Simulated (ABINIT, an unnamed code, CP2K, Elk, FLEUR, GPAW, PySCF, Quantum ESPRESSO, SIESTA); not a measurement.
## Code comparison for KCl (Fm-3m, 2 atoms in the cell)

Self-consistent single point, at a second geometry (lattice scaled by 0.98). First geometry:

```xyz
2
Lattice="0.0000 3.1419 3.1419 3.1419 0.0000 3.1419 3.1419 3.1419 0.0000" Properties=species:S:1:pos:R:3 pbc="T T T"
K      0.0000     0.0000     0.0000
Cl     3.1419     3.1419     3.1419
```

Shared settings, as the unnamed code writes them: kpoints.mp_grid.grid = 5 5 5; scf.occupations.method = fermi_dirac; scf.occupations.width = 0.01 eV. Potentials and cutoffs stand in the table.

```json
[
 {"code": "ABINIT", "model": "PBEsol, norm-conserving pseudopotentials (PseudoDojo nc-sr-04 PBEsol standard)", "ΔF from the first geometry (meV/atom)": "2.4", "pressure (GPa)": "0.83", "gap on the mesh (eV)": "5.242", "cutoff": "74 Ry"},
 {"code": "SIESTA", "model": "GGA PBEsol, numerical atomic orbitals DZP, PseudoDojo PBEsol standard norm-conserving potentials (rewritten from UPF to PSML)", "ΔF from the first geometry (meV/atom)": "13.3", "pressure (GPa)": "1.88", "gap on the mesh (eV)": "5.186", "cutoff": "grid 350 Ry"},
 {"code": "Elk", "model": "PBEsol, all-electron FP-LAPW, Elk's shipped species files, APW+lo basis with extra local orbitals", "ΔF from the first geometry (meV/atom)": "3.8", "pressure (GPa)": "–", "gap on the mesh (eV)": "5.249", "cutoff": "rgkmax 7.5"},
 {"code": "unnamed code", "model": "PBEsol, PAW files made with PBE", "ΔF from the first geometry (meV/atom)": "2.5", "pressure (GPa)": "0.85", "gap on the mesh (eV)": "5.242", "cutoff": "default"},
 {"code": "GPAW", "model": "PBEsol, GPAW PAW datasets PBEsol (made by gpaw-setup)", "ΔF from the first geometry (meV/atom)": "2.4", "pressure (GPa)": "0.71", "gap on the mesh (eV)": "5.244", "cutoff": "550 eV"},
 {"code": "FLEUR", "model": "PBEsol, all-electron FLAPW (FLEUR), scalar-relativistic valence", "ΔF from the first geometry (meV/atom)": "4.4", "pressure (GPa)": "–", "gap on the mesh (eV)": "5.418", "cutoff": "Kmax 3.8 1/bohr"},
 {"code": "CP2K", "model": "PBEsol, GPW, DZVP-MOLOPT-SR-GTH basis, GTH-PBE potentials (GTH_POTENTIALS)", "ΔF from the first geometry (meV/atom)": "5.6", "pressure (GPa)": "1.15", "gap on the mesh (eV)": "5.237", "cutoff": "grid 500 Ry"},
 {"code": "Quantum ESPRESSO", "model": "PBEsol, GBRV 1.5 ultrasoft (PBESOL) pseudopotentials", "ΔF from the first geometry (meV/atom)": "2.3", "pressure (GPa)": "0.15", "gap on the mesh (eV)": "5.240", "cutoff": "40 Ry"},
 {"code": "PySCF", "model": "PBESOL, Gaussian basis gth-dzvp-molopt-sr, GTH pseudopotentials gth-pbe, FFT density fitting with multigrid", "ΔF from the first geometry (meV/atom)": "5.9", "pressure (GPa)": "–", "gap on the mesh (eV)": "5.238", "cutoff": "grid 60 Ha"}
]
```

For Quantum ESPRESSO (by 0.7 GPa) the energy change implies a higher mean pressure, against the two pressures, than for the other programs: a sign of finite-basis (Pulay) stress.

A dash marks a value that a program does not give, or that is left out as unsure.

Gaps are read on the mesh.

The spread over the programs that give each value: ΔF from the first geometry within 11.0 meV/atom; pressure within 1.73 GPa; gap on the mesh within 0.232 eV.

SIESTA, CP2K and PySCF use small atom-centred bases, whose incompleteness enters pressures, forces and empty levels differently from a plane-wave cutoff. Elk and FLEUR treat all electrons, but the usual bases taken here (sphere radii, linearisation, local orbitals, empty states) were not tested for convergence, so the values are no reference for the others. The unnamed code's pressure is given at a fixed set of plane waves, as the other plane-wave codes print theirs. In the pressure, SIESTA (by 1.11) lies more than 1 GPa from the median of the plane-wave programs. In the gap, FLEUR (by 0.177) lies more than 0.12 eV from the median of the plane-wave programs.

The starting cell comes from a database of computed structures (which also holds hypothetical and non-ambient phases and stackings), without a prior relaxation at this level. For this run, on top of that: lattice scaled by 0.98.

Keys are those of the unnamed code.
